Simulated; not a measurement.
An input for NiGe (0 1 0) on Si0.75Ge0.25, ordered (0 0 1), B on 2 of 2 substrate sites at each interface (film strained to the substrate, faces as cut):

Input:
```yaml
crystal:
  lattice:
    - [5.532573, 0.0, 0.091721321]
    - [0.0, 5.532782, -0.016149643]
    - [-0.910121673, -1.91736224, 24.65472944]
  atoms:
    - { symbol: Ge, position: [0.060727428, 0.055747401, 0.185964293] }
    - { symbol: Si, position: [0.561592202, 0.553021133, 0.184981057] }
    - { symbol: B, position: [0.791824788, 0.304829163, 0.037242099] }
    - { symbol: B, position: [0.299006713, 0.723119932, 0.036269995] }
    - { symbol: Ge, position: [0.551056301, 0.000402999, 0.066865569] }
    - { symbol: Si, position: [0.060138682, 0.516290604, 0.076641573] }
    - { symbol: Si, position: [0.316050065, 0.280189579, 0.129760813] }
    - { symbol: Si, position: [0.803619064, 0.782210631, 0.129929306] }
    - { symbol: Ge, position: [0.064172486, 0.141993197, 0.410517463] }
    - { symbol: Si, position: [0.56968536, 0.637236255, 0.409609585] }
    - { symbol: Si, position: [0.812808952, 0.331797155, 0.241632336] }
    - { symbol: Si, position: [0.312282691, 0.813704575, 0.241181495] }
    - { symbol: Ge, position: [0.561078763, 0.097117174, 0.297227126] }
    - { symbol: Si, position: [0.062912102, 0.597541165, 0.297885206] }
    - { symbol: Si, position: [0.315525313, 0.372964376, 0.353942108] }
    - { symbol: Si, position: [0.814470436, 0.862303714, 0.353696939] }
    - { symbol: Si, position: [0.825297835, 0.421600166, 0.467019878] }
    - { symbol: Si, position: [0.312243087, 0.896607815, 0.463789064] }
    - { symbol: Ge, position: [0.583853102, 0.148061644, 0.522755362] }
    - { symbol: Si, position: [0.101513433, 0.667690584, 0.525144229] }
    - { symbol: B, position: [0.390867145, 0.474433775, 0.560318036] }
    - { symbol: B, position: [0.822172928, 0.880809345, 0.558850271] }
    - { symbol: Ni, position: [0.175424591, 0.148138798, 0.691073432] }
    - { symbol: Ni, position: [0.1600672, 0.494722108, 0.618815054] }
    - { symbol: Ni, position: [0.750063213, 0.523952186, 0.561512645] }
    - { symbol: Ni, position: [0.674746009, 0.024242914, 0.692877377] }
    - { symbol: Ge, position: [1.00506151, 0.739735848, 0.693314296] }
    - { symbol: Ge, position: [0.501904121, 0.807846778, 0.611715535] }
    - { symbol: Ge, position: [0.907831374, 0.159358305, 0.615477523] }
    - { symbol: Ge, position: [0.491868429, 0.422304725, 0.687381766] }
    - { symbol: Ni, position: [0.199550842, 0.179250829, 0.833789166] }
    - { symbol: Ni, position: [0.215503009, 0.531370877, 0.764668239] }
    - { symbol: Ni, position: [0.706791502, 0.655498857, 0.759923311] }
    - { symbol: Ni, position: [0.691890221, 0.042670925, 0.8318728] }
    - { symbol: Ge, position: [0.010079084, 0.768595912, 0.836529466] }
    - { symbol: Ge, position: [0.384496793, 0.937191513, 0.75994053] }
    - { symbol: Ge, position: [0.890021965, 0.258655858, 0.762948104] }
    - { symbol: Ge, position: [0.513984318, 0.470785117, 0.837445964] }
    - { symbol: Ni, position: [0.084773872, 0.335330115, 0.988206669] }
    - { symbol: Ni, position: [0.224468273, 0.578167191, 0.907752912] }
    - { symbol: Ni, position: [0.728031019, 0.69278314, 0.912223114] }
    - { symbol: Ni, position: [0.699913941, 0.076979526, 0.974787804] }
    - { symbol: Ge, position: [0.070522943, 0.870776076, 0.979228194] }
    - { symbol: Ge, position: [0.409687765, 0.985285154, 0.904689923] }
    - { symbol: Ge, position: [0.900426822, 0.295689031, 0.900619007] }
    - { symbol: Ge, position: [0.526661102, 0.496554914, 0.988659366] }
basis:
  ecutwfc: 420
  ecutrho_ratio: 4
  xc_grid: 2
kpoints:
  mp_grid: { grid: [5, 5, 1] }
hamiltonian:
  xc: pbe
  dispersion: none
  pseudopotentials: { kind: paw }
scf:
  n_extra_bands: 62
  occupations: { method: fermi_dirac, width: 0.05 }
output:
  forces: true
  stress: true
  eigenstates:
    kpoints:
      - [0, 0, 0]
      - [0.5, 0, 0]
      - [0, 0.5, 0]
      - [0.5, 0.5, 0]
    e_range: [-3.5, 3.5]
    localisation: true
relax:
  f_tol: 0.04
  max_steps: 70
  cell: { fix: [a, b, gamma], stress_tol: 0.3 }
```

Level of theory: PBE (plane waves to 420 eV, PAW). Scalar-relativistic, without spin–orbit coupling; the runs are not spin-polarised. Its k-point mesh 5×5×1, Fermi–Dirac width 0.05 eV.

Task: What does the end of the output print (band table and long remarks left out, numbers rounded to eight decimals)?

Result: 
```
SCF converged after 4 iterations
Free energy (F): -151979.565065 eV
Harris-Foulkes:  -151979.565065 eV  (|F-HF|=4.37e-10)
Internal energy: -151979.459304 eV  (E = F + TS)
E sigma→0 (E₀):  -151979.512185 eV
Entropy (-TS):   -0.105761 eV (-2.299 meV/atom)
Fermi energy:    10.179975 eV
--- Per-component energies (eV) ---
  E_band       = -6974.102343
  E_kinetic    = 6011.813963
  E_local      = -385840.930793  (includes V_loc(G=0)·N_el)
  E_nonlocal   = 15149.254488
  E_hartree    = 186298.184877
  E_xc         = -3148.031043
  E_vxc        = -3171.424615  (∫ρ·V_xc dr)
  E_paw        = -60903.458755  (= ΣΔE_a)
  E_vpaw       = -11719.221829  (= ΣTr[D̂ρ^β])
  E_aug_tail   = 0.011335  (compensation charges beyond the density's cutoff)
  E_ewald      = 90453.696625
  E_smearing   = -0.105761  (= −TS)
  E_closure    = 0.000000  (closes the sum)
  Σ components = -151979.565065   (vs F -151979.565065, Δ=0.00e0)
--- Forces (eV/Å), atoms counted from 1 ---
  atom   1  Ge    -0.00562017     0.01000501    -0.00686878
  atom   2  Si     0.02291599    -0.01083022    -0.00068272
  atom   3  B      0.01546185    -0.01530004     0.00340328
  atom   4  B     -0.01261410    -0.00948314     0.00307548
  atom   5  Ge     0.00446856     0.01446427    -0.00172141
  atom   6  Si     0.00218061     0.00188714    -0.00169539
  atom   7  Si    -0.00574154     0.00673217     0.00875930
  atom   8  Si    -0.00324435    -0.00106157     0.00088553
  atom   9  Ge     0.00163828     0.00054106     0.00082438
  atom  10  Si     0.00531764    -0.00088766     0.00003807
  atom  11  Si    -0.00545940     0.00081663    -0.00271263
  atom  12  Si    -0.01409943    -0.00152507    -0.00142435
  atom  13  Ge     0.00647487     0.00370260    -0.00066034
  atom  14  Si     0.00783667    -0.01146015     0.00381665
  atom  15  Si    -0.00184930    -0.00172353    -0.00141829
  atom  16  Si    -0.00388358     0.00283210     0.00136086
  atom  17  Si    -0.00127847    -0.00510582     0.00118977
  atom  18  Si     0.00539741    -0.00180265    -0.00573040
  atom  19  Ge    -0.00809860     0.00524440    -0.00026233
  atom  20  Si    -0.00673446     0.00444202     0.00215963
  atom  21  B      0.01215894    -0.00646100    -0.00366963
  atom  22  B      0.00133479    -0.00287430     0.00150133
  atom  23  Ni     0.00806351     0.00784085     0.00356075
  atom  24  Ni    -0.00483578     0.00363356    -0.00619299
  atom  25  Ni    -0.00274677     0.00263762     0.00083114
  atom  26  Ni    -0.00394251    -0.00174428     0.00062880
  atom  27  Ge     0.00308024    -0.00193591     0.00154853
  atom  28  Ge    -0.00008729     0.01098637     0.00609446
  atom  29  Ge    -0.01454099    -0.00460566     0.00021890
  atom  30  Ge     0.00157422    -0.00544403     0.00142151
  atom  31  Ni     0.00900228     0.00513505    -0.00528627
  atom  32  Ni    -0.00035585     0.00145108    -0.00499135
  atom  33  Ni     0.00245469    -0.00118498     0.00195273
  atom  34  Ni    -0.00564487    -0.00622998    -0.00053821
  atom  35  Ge     0.00441362    -0.00094007     0.00275973
  atom  36  Ge    -0.00187059     0.00101202     0.00118472
  atom  37  Ge     0.00075479    -0.00128590     0.00139479
  atom  38  Ge     0.00127843    -0.00869012    -0.00083432
  atom  39  Ni     0.00242243     0.01291807    -0.00471729
  atom  40  Ni    -0.00402044    -0.00053531    -0.00104410
  atom  41  Ni    -0.00398349    -0.00034501     0.00484429
  atom  42  Ni    -0.01317741    -0.00307645    -0.00138317
  atom  43  Ge     0.01210957     0.00724251    -0.00378118
  atom  44  Ge    -0.00901271    -0.00495787     0.00656015
  atom  45  Ge     0.01401742     0.00765331     0.00156712
  atom  46  Ge    -0.01150448    -0.00168632    -0.00596767
  max |Σ_I F_I| component: 1.02e-5 eV/Å
--- Stress (GPa, compression-positive) ---
       -1.483887       0.085184      -0.033559
        0.085184       0.997687      -0.001300
       -0.033559      -0.001300       0.004608
  P = ⅓ Tr σ = -0.1605 GPa (-1.605 kbar)
--- Relaxed structure (8 steps of the walk, 8 accepted, 1 SCFs on fresh bases) ---
  F+E_penalty+E_count = -151979.56506538 eV   max|allowed force component| = 2.292e-2 eV/Å   (the final SCF, on the basis selected at the relaxed cell)
  cell:  # Å, volume = 754.2016 Å³
    - [5.53240800, 1.81276191e-5, 0.10118574]
    - [-0.00019354, 5.53280326, -0.00504814]
    - [-0.86743375, -1.86795461, 24.62511771]
  atoms:
    - { symbol: Ge, position: [0.05510316, 0.02238713, 0.18501326] }
    - { symbol: Si, position: [0.56064532, 0.52054408, 0.18465144] }
    - { symbol: B, position: [0.83608617, 0.35421553, 0.02411682] }
    - { symbol: B, position: [0.26020782, 0.69693228, 0.03029143] }
    - { symbol: Ge, position: [0.52980516, -0.03343578, 0.06459295] }
    - { symbol: Si, position: [0.06809990, 0.50040331, 0.07923697] }
    - { symbol: Si, position: [0.31225583, 0.24796351, 0.12923961] }
    - { symbol: Si, position: [0.79262914, 0.75815654, 0.12830276] }
    - { symbol: Ge, position: [0.07136338, 0.09912770, 0.40862155] }
    - { symbol: Si, position: [0.57810337, 0.59838707, 0.41037943] }
    - { symbol: Si, position: [0.81609199, 0.30161267, 0.24154667] }
    - { symbol: Si, position: [0.30871353, 0.78136273, 0.24048043] }
    - { symbol: Ge, position: [0.56554361, 0.06006847, 0.29585430] }
    - { symbol: Si, position: [0.06848108, 0.56101755, 0.29837881] }
    - { symbol: Si, position: [0.32461313, 0.33404329, 0.35366050] }
    - { symbol: Si, position: [0.81640028, 0.82389943, 0.35285946] }
    - { symbol: Si, position: [0.84071693, 0.37988601, 0.46585905] }
    - { symbol: Si, position: [0.31968503, 0.85974391, 0.46410570] }
    - { symbol: Ge, position: [0.59234783, 0.12006634, 0.51974001] }
    - { symbol: Si, position: [0.10230101, 0.63665063, 0.52586537] }
    - { symbol: B, position: [0.39826622, 0.43087020, 0.55950619] }
    - { symbol: B, position: [0.82342494, 0.87035604, 0.56076097] }
    - { symbol: Ni, position: [0.16364076, 0.17805661, 0.69498087] }
    - { symbol: Ni, position: [0.17597754, 0.50833957, 0.61760368] }
    - { symbol: Ni, position: [0.74865958, 0.50665253, 0.56399390] }
    - { symbol: Ni, position: [0.68293650, 0.04650667, 0.69451809] }
    - { symbol: Ge, position: [1.00586545, 0.75639600, 0.69156014] }
    - { symbol: Ge, position: [0.51745029, 0.79237172, 0.61992361] }
    - { symbol: Ge, position: [0.92472760, 0.16388692, 0.61478054] }
    - { symbol: Ge, position: [0.49483223, 0.43440393, 0.68983306] }
    - { symbol: Ni, position: [0.18982697, 0.22027518, 0.83619179] }
    - { symbol: Ni, position: [0.20163296, 0.56972592, 0.76672749] }
    - { symbol: Ni, position: [0.69684499, 0.69235965, 0.76070990] }
    - { symbol: Ni, position: [0.67808555, 0.08854454, 0.83529247] }
    - { symbol: Ge, position: [0.00097160, 0.81343410, 0.83599059] }
    - { symbol: Ge, position: [0.37388021, 0.97555536, 0.76271533] }
    - { symbol: Ge, position: [0.88052337, 0.28974346, 0.76551879] }
    - { symbol: Ge, position: [0.50933290, 0.50603785, 0.83599697] }
    - { symbol: Ni, position: [0.16600078, 0.31765647, 0.98232448] }
    - { symbol: Ni, position: [0.21201002, 0.62564534, 0.90585343] }
    - { symbol: Ni, position: [0.70867376, 0.73987975, 0.90866951] }
    - { symbol: Ni, position: [0.68510575, 0.10461451, 0.98011097] }
    - { symbol: Ge, position: [0.03371753, 0.88086690, 0.97987467] }
    - { symbol: Ge, position: [0.38092128, 1.03881788, 0.91054780] }
    - { symbol: Ge, position: [0.88910565, 0.33560333, 0.90525999] }
    - { symbol: Ge, position: [0.55506067, 0.54592627, 0.98463422] }
```

Cost: roughly 50 core-minutes.
